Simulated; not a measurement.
# Defect calculation: O interstitial in wurtzite AlN

Method: PBE, PAW (plane waves to 420 eV). A supercell of 96 sites (3×2×2 repeats of a cell of 8 atoms) was used; the energies come from a 2×2×2 shifted sampling of its zone. Site at the start: void with 3N nearest. Energies of charged states are corrected for periodic images (point charge plus alignment at distant sites). Dielectric constants: PBE linear response of the host. Host gap at this level: 4.03 eV. Finite-size and sampling errors can reach tenths of an eV here. PBE underestimates the host's gap, which shifts levels and can delocalise carriers. Spin–orbit coupling is left out. Each state is the lowest found from this one starting site. A split interstitial, with O and N sharing a nitrogen site, wasn't tried; it could lie lower and shift the levels.

Formation energies E_f are given with the Fermi level at the valence-band maximum. Chemical conditions: Al-rich (Δμ(O) = -4.96 eV, bounded by corundum; only phases computed here count, gases as isolated molecules at 0 K); N-rich (Δμ(O) = -3.14 eV, bounded by corundum; only phases computed here count, gases as isolated molecules at 0 K). Reference phases: O: O2 molecule in a box.

The name describes the start; the neighbours show where the atoms ended.

Charges with a result: +1, 0, −1, −2. Others weren't obtained, and one of them could lie lower, also by skipping a charge.

| charge | moment (μB) | largest move off a lattice site (Å) | neighbours of the last O atom of the defect at the end (Å) | image correction with alignment (eV) | E_f, Al-rich (eV) | E_f, N-rich (eV) | above the lowest spin state (eV) |
|---|---|---|---|---|---|---|---|
| +1† | 3.0 | 0.16 | Al 1.89, Al 1.89, Al 1.89, N 2.23, N 2.24, N 2.24 | 0.27 | – | – | 0.00 |
| 0 | 2.0 | 0.19 | Al 1.79, Al 1.86, Al 1.93, N 2.18, N 2.23 | 0.00 | 8.70 | 6.88 | 0.00 |
| 0† | not spin-polarised | 0.18 | Al 1.84, Al 1.85, Al 1.85 | 0.00 | 9.00 | 7.18 | 0.30 |
| −1 | 1.0 | 0.18 | Al 1.82, Al 1.82, Al 1.82 | 0.13 | 9.54 | 7.72 | 0.00 |
| −2 | not spin-polarised | 0.21 | Al 1.80, Al 1.81, Al 1.81 | 0.68 | 11.22 | 9.40 | 0.00 |

† Not settled in this cell, so no transition level is drawn from this state. For charge +1, the level lies within 0.1 eV of a band edge or past it. The levels of the neutral charge use its state with 2 μB.

Starting moments that weren't kept: charge +1 began with 1 μB and ended with 3.0.

Transition levels above the valence-band maximum: ε(0/−1) = 0.84 eV; ε(−1/−2) = 1.68 eV. On the lower envelope of the bound states, inside the gap: (0/−1) at 0.84 eV; (−1/−2) at 1.68 eV.

Flagged in the runs: a host whose relaxation on this sampling wasn't shown to rest, a strain field that reaches the edge of the cell.
